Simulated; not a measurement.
A structure of HfS2 on HfS2 (HfS2 octahedral (1T); facing atoms over hollows or bridges) off equilibrium:

```yaml
crystal:
  lattice:
    - [3.61773, 0.00000, 0.00000]
    - [-1.80887, 3.13305, 0.00000]
    - [0.00000, 0.00000, 27.10000]
  atoms:
    - { symbol: S, position: [0.66667, 0.33333, 0.33210] }
    - { symbol: Hf, position: [0.00000, 0.00000, 0.38561] }
    - { symbol: S, position: [0.33333, 0.66667, 0.43911] }
    - { symbol: S, position: [0.16667, 0.50000, 0.56089] }
    - { symbol: Hf, position: [0.50000, 0.16667, 0.61439] }
    - { symbol: S, position: [0.83333, 0.83333, 0.66790] }
```

All values below come from PBE+D3(BJ) (plane waves to 420 eV, PAW). Spin–orbit coupling is left out. Its k-point mesh 9×9×1, Fermi–Dirac width 0.01 eV. A dipole correction is on.

Problem. What forces act on the atoms (eV/Å, in the order given)?

Solution. 
```csv
atom,Fx,Fy,Fz
S1,0.003,0.005,-0.061
Hf2,0.001,0.000,0.038
S3,0.014,0.022,0.000
S4,-0.014,-0.022,-0.001
Hf5,-0.001,0.000,-0.037
S6,-0.003,-0.005,0.060
```
